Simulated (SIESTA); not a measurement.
# Input and output of a self-consistent single point for Ni₃Fe (Pm-3m, 4 atoms in the cell) (SIESTA)

Method: GGA PBE, numerical atomic orbitals DZP, PseudoDojo PBE standard norm-conserving potentials (rewritten from UPF to PSML) in SIESTA.

This input was run:

```
# files in the folder: Fe.psml Ni.psml (PseudoDojo PBE standard)
SystemName  Ni3Fe
SystemLabel ni3fe

NumberOfAtoms                4
NumberOfSpecies              2
%block ChemicalSpeciesLabel
  1 26 Fe
  2 28 Ni
%endblock ChemicalSpeciesLabel
LatticeConstant              3.587630 Ang
%block LatticeVectors
     1.000000000    0.000000000    0.000000000
     0.000000000    1.000000000    0.000000000
     0.000000000    0.000000000    1.000000000
%endblock LatticeVectors
AtomicCoordinatesFormat      ScaledCartesian
%block AtomicCoordinatesAndAtomicSpecies
     0.000000000    0.000000000    0.000000000  1
     0.000000000    0.500000000    0.500000000  2
     0.500000000    0.000000000    0.500000000  2
     0.500000000    0.500000000    0.000000000  2
%endblock AtomicCoordinatesAndAtomicSpecies

XC.functional                GGA
XC.authors                   PBE
PAO.BasisSize                DZP
PAO.EnergyShift              0.01 Ry
MeshCutoff                   400 Ry
%block kgrid.MonkhorstPack
    7   0   0  0.0
    0   7   0  0.0
    0   0   7  0.0
%endblock kgrid.MonkhorstPack
OccupationFunction           FD
ElectronicTemperature        50.0 meV
Spin                         polarized
%block DM.InitSpin
  1 +3.00
  2 +0.50
  3 +0.50
  4 +0.50
%endblock DM.InitSpin

MaxSCFIterations             150
SCF.Mixer.Method             Broyden
SCF.Mixer.Weight             0.1
SCF.Mixer.History            6
SCF.DM.Tolerance             1.0E-04
Diag.ParallelOverK           true
WriteForces                  true
Charge.Mulliken              end
```

The program printed (abridged):

```
reinit: Reading from file input.fdf

reinit: System Name: Ni3Fe
reinit: System Label: ni3fe

NOTE on units for spin output:
{S} is the spin magnetic moment, in units of the Bohr magneton,
assuming a g-factor for the electron spin of exactly 2.
The spin magnetic moment is then numerically equal to the charge inbalance,
in units of electrons, between the spin-up and -down channels.

coor:   Atomic-coordinates input format  =     Cartesian coordinates
coor:                                          (in units of alat)

siesta: Atomic coordinates (Bohr) and species
siesta:      0.00000   0.00000   0.00000  1        1
siesta:      0.00000   3.38982   3.38982  2        2
siesta:      3.38982   0.00000   3.38982  2        3
siesta:      3.38982   3.38982   0.00000  2        4

siesta: System type = bulk

initatomlists: Number of atoms, orbitals, and projectors:      4    76    72

siesta: ******************** Simulation parameters ****************************
redata: Spin configuration                          = collinear
redata: Time-Reversal Symmetry                      = T
redata: Number of Atomic Species                    =        2
redata: Mesh Cutoff                                 =   400.0000 Ry
redata: Net charge of the system                    =     0.0000 |e|
redata: Min. number of SCF Iter                     =        0
redata: Max. number of SCF Iter                     =      150
redata: SCF convergence failure will abort job
redata: SCF mix quantity                            = Hamiltonian
redata: Mix DM or H after convergence               =   F
redata: Recompute H after scf cycle                 =   F
redata: Mix DM in first SCF step                    =   T
redata: No kicks to SCF
redata: DM Mixing Weight for Kicks                  =     0.5000
redata: Require Harris convergence for SCF          =   F
redata: Harris energy tolerance for SCF             =     0.000100 eV
   [... lines left out ...]
diag: Used triangular part                          = Lower
diag: Absolute tolerance                            =  0.100E-15
diag: Orthogonalization factor                      =  0.100E-05
diag: Memory factor                                 =  1.0000

superc: Internal auxiliary supercell:     5 x     5 x     5  =     125
superc: Number of atoms, orbitals, and projectors:    500   9500   9000

                        Single-point calculation

superc: Internal auxiliary supercell:     5 x     5 x     5  =     125
superc: Number of atoms, orbitals, and projectors:    500   9500   9000

outcell: Unit cell vectors (Ang):
        3.587630    0.000000    0.000000
        0.000000    3.587630    0.000000
        0.000000    0.000000    3.587630

outcell: Cell vector modules (Ang)   :    3.587630    3.587630    3.587630
outcell: Cell angles (23,13,12) (deg):     90.0000     90.0000     90.0000
outcell: Cell volume (Ang**3)        :     46.1767
new_DM -- step:     1
Initializing Density Matrix...

Attempting to read DM from file... Failed...
DM filled with atomic data (user-defined):

InitMesh: MESH = 48 x 48 x 48 = 110592
InitMesh: Mesh cutoff (required, used) =   400.000   494.731 Ry

stepf: Fermi-Dirac step function
        iscf     Eharris(eV)        E_KS(eV)     FreeEng(eV)     dDmax    Ef(eV) dHmax(eV)
   scf:    1   -17058.130560   -17087.687606   -17087.716664  0.814706 -1.159282 15.467761
     spin moment: {S} , |S| = {        0.0        0.0    5.14549 }     5.14549
   scf:    2   -17101.634511   -17096.584345   -17096.615795  0.235385 -2.089505 12.903525
     spin moment: {S} , |S| = {        0.0        0.0    5.00845 }     5.00845
   scf:    3   -17103.905062   -17101.225694   -17101.253303  0.172688 -2.756564  6.119576
     spin moment: {S} , |S| = {        0.0        0.0    5.04823 }     5.04823
   scf:    4   -17103.873890   -17103.439644   -17103.468911  0.192234 -3.687853  0.445131
     spin moment: {S} , |S| = {        0.0        0.0    4.85748 }     4.85748
   scf:    5   -17103.323369   -17103.419499   -17103.448039  0.026181 -3.603512  0.893289
     spin moment: {S} , |S| = {        0.0        0.0    4.92563 }     4.92563
   scf:    6   -17103.484256   -17103.479001   -17103.504061  0.029435 -3.610240  0.383615
   [... lines left out ...]
   scf:   13   -17103.487281   -17103.487276   -17103.510256  0.000067 -3.597245  0.003831
     spin moment: {S} , |S| = {        0.0        0.0    5.03465 }     5.03465
   scf:   14   -17103.487282   -17103.487279   -17103.510257  0.000056 -3.597127  0.003178
     spin moment: {S} , |S| = {        0.0        0.0    5.03470 }     5.03470
   scf:   15   -17103.487292   -17103.487285   -17103.510257  0.000098 -3.596954  0.002319
     spin moment: {S} , |S| = {        0.0        0.0    5.03480 }     5.03480
   scf:   16   -17103.487292   -17103.487288   -17103.510257  0.000068 -3.596817  0.001425
     spin moment: {S} , |S| = {        0.0        0.0    5.03485 }     5.03485
   scf:   17   -17103.487290   -17103.487289   -17103.510257  0.000027 -3.596765  0.001071
     spin moment: {S} , |S| = {        0.0        0.0    5.03487 }     5.03487
   scf:   18   -17103.487289   -17103.487289   -17103.510257  0.000017 -3.596745  0.000741
     spin moment: {S} , |S| = {        0.0        0.0    5.03487 }     5.03487
SCF Convergence by DM+H criterion
max |DM_out - DM_in|         :     0.0000168618
max |H_out - H_in|      (eV) :     0.0007410880
SCF cycle converged after 18 iterations

Using DM_out to compute the final energy and forces

siesta: E_KS(eV) =           -17103.4873

siesta: E_KS - E_eggbox =    -17103.4873

siesta: Atomic forces (eV/Ang):
     1    0.000000    0.000000    0.000000
     2    0.000000    0.000000   -0.000000
     3    0.000000   -0.000000   -0.000000
     4    0.000000   -0.000000    0.000000
   Tot    0.000000    0.000000   -0.000000
   Max    0.000000
   Res    0.000000    sqrt( Sum f_i^2 / 3N )
   Max    0.000000    constrained

Stress tensor Voigt[x,y,z,yz,xz,xy] (kbar):       80.66       80.66       80.66       -0.00        0.00       -0.00
(Free)E + p*V (eV/cell)   -17105.8349
Target enthalpy (eV/cell)   -17103.5103

siesta: Program's energy decomposition (eV):
siesta: Ebs     =     -2608.908747
siesta: Eions   =     22285.638303
siesta: Ena     =      1629.220957
siesta: Ekin    =      8034.165944
siesta: Enl     =     -2367.300701
siesta: Eso     =         0.000000
siesta: Edftu   =         0.000000
siesta: DEna    =       116.926334
siesta: DUscf   =         2.640620
siesta: DUext   =         0.000000
siesta: Ex      =     -2117.368230
siesta: Ec      =      -116.133909
siesta: Exc     =     -2233.502139
siesta: Eharris =    -17103.487289
siesta: Etot    =    -17103.487289
siesta: FreeEng =    -17103.510257

siesta: Stress tensor (static) (eV/Ang**3):
siesta:     0.050343    0.000000   -0.000000
siesta:    -0.000000    0.050343   -0.000000
siesta:     0.000000   -0.000000    0.050343

siesta: Cell volume =         46.176705 Ang**3

siesta: Pressure (static):
siesta:                Solid            Molecule  Units
siesta:          -0.00054830         -0.00054830  Ry/Bohr**3
siesta:          -0.05034294         -0.05034294  eV/Ang**3
siesta:         -80.65828519        -80.65828519  kBar

mulliken: Atomic and Orbital Populations:

   [... lines left out ...]

mulliken: Spin DOWN

Species: Fe
Atom  Qatom  Qorb
               3s      4s      4s      3py     3pz     3px     4py     4pz
   [... lines left out ...]
               3dz2    3dxz    3dx2-y2
   1  6.440   0.986   0.634  -0.226   1.006   1.006   1.006   0.146   0.146
              0.146   0.437   0.437   0.272   0.437   0.272  -0.061  -0.061

             -0.042  -0.061  -0.042

Species: Ni
Atom  Qatom  Qorb
               3s      4s      4s      3py     3pz     3px     4py     4pz
               4px     3dxy    3dyz    3dz2    3dxz    3dx2-y2 3dxy    3dyz
               3dz2    3dxz    3dx2-y2
   2  8.681   0.996   0.574  -0.216   1.008   1.008   1.007   0.160   0.160
              0.158   0.776   0.889   0.862   0.776   0.911  -0.071  -0.090

             -0.077  -0.071  -0.079
   3  8.681   0.996   0.574  -0.216   1.007   1.008   1.008   0.158   0.160
              0.160   0.776   0.776   0.862   0.889   0.911  -0.071  -0.071

             -0.077  -0.090  -0.079
   4  8.681   0.996   0.574  -0.216   1.008   1.007   1.008   0.160   0.158
              0.160   0.889   0.776   0.935   0.776   0.838  -0.090  -0.071

             -0.081  -0.071  -0.075

mulliken: Qtot =       32.483

Mulliken Atomic Populations:
Atom #   charge [q] valence [e]      Sz [e]  Species
     1    -0.074742   16.074742    3.194709  Fe
     2     0.024914   17.975086    0.613387  Ni
     3     0.024914   17.975086    0.613387  Ni
     4     0.024914   17.975086    0.613387  Ni
 Total     0.000000                5.034871
```

The run converged in 18 iterations.

The starting cell has typed, rounded lattice constants, without a prior relaxation at this level. Its lattice was rescaled by a random factor within 2.5 % of one. The magnetic order is the one reached from the typed start; others were not searched systematically. Values carry the incompleteness of an atom-centred basis. With a pressure of about -8 GPa the cell is away from its equilibrium volume at this level.

Cost on one core of a shared machine: roughly 90 s.
